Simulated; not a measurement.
The reference is BN (space group P6_3/mmc, No. 194; a = 2.506 Å, c = 6.615 Å; layered, stacked along the Cartesian z axis). Axes: x lies along a and z along c of the hexagonal cell.

The values are results of PBE-D3(BJ) (PAW; 420 eV plane waves; without spin-orbit coupling), not measurements.

Strains are applied to the cell and any free atomic positions relax.

One change was made to it. Results:

| quantity | base | after |
|---|---|---|
| energy relative to the base (free energy F) | 0 meV/atom | +3.5 meV/atom |
| band gap | 4.24 eV | 4.17 eV |

Task: Which change produced these results?
(A) uniaxial strain ε_xx = +3.00 %
(B) uniaxial strain ε_xx = +1.20 %
(C) uniaxial strain ε_xx = +0.60 %
(D) uniaxial strain ε_xx = +1.80 %

Result: B, uniaxial strain ε_xx = +1.20 %. For comparison, the energy relative to the base in the other runs: uniaxial strain ε_xx = +0.60 % gives +0.9 meV/atom; uniaxial strain ε_xx = +1.80 % gives +7.7 meV/atom; uniaxial strain ε_xx = +3.00 % gives +21 meV/atom.

Whether these cells are dynamically stable was not tested.
